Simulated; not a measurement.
## S on the (0001) surface of wurtzite GaN (2x2 with 3 H on 4 top atoms; a constructed slab, bottom: 3 H on 4 bottom sites), one in a cell of 36 Å², started at the site 'hollow H'

Host crystal: wurtzite GaN, with a band gap (PBE, scalar-relativistic without spin-orbit coupling).

Computed with PBE (plane waves to 420 eV, PAW).

Set-up: 47 atoms, 13.8 Å thick at the start with caps and adatoms under the adsorbate (thin: gaps and levels are the slab's own); mesh 4x4x1; 0.01 eV smearing; dipole correction on; 23 atoms held, the rest relaxed; no symmetry held; spin-polarised, no spin-orbit, no U, no dispersion correction. The starting moment vanished. At the end it is bonded to Ga. In PBE it is, or lies within 0.03 eV of, the lowest of the starts that converged.

The energy of the end state, in which the adsorbate took H from the surface, giving HS, against ⅛ S8(g) comes out as -0.88 eV, the gap of the slab on its k-mesh comes out as 1.22 eV and the highest filled level below the top vacuum level is 6.48 eV. The change of the step from the bottom to the top vacuum level, against the clean slab comes out as 0.40 eV. The energy released by relaxation is 2.95 eV and the height of the binding atom over the mean of the host atoms within 0.3 Å of the top one is 1.237 bohr. The magnetic moment of the cell comes out as 0.00 μB. The largest move of a host atom is 1.43 Å. The caution comes out as the clean host was not checked against rearrangement in a larger or rattled cell and the caution comes out as the host itself rearranges in this cell, so the energy holds part of a reconstruction. The note is in the relaxation the adsorbate left its starting site by 1.6 Å.

A negative adsorption energy means that the adsorbate is more stable on the surface than in its reference.
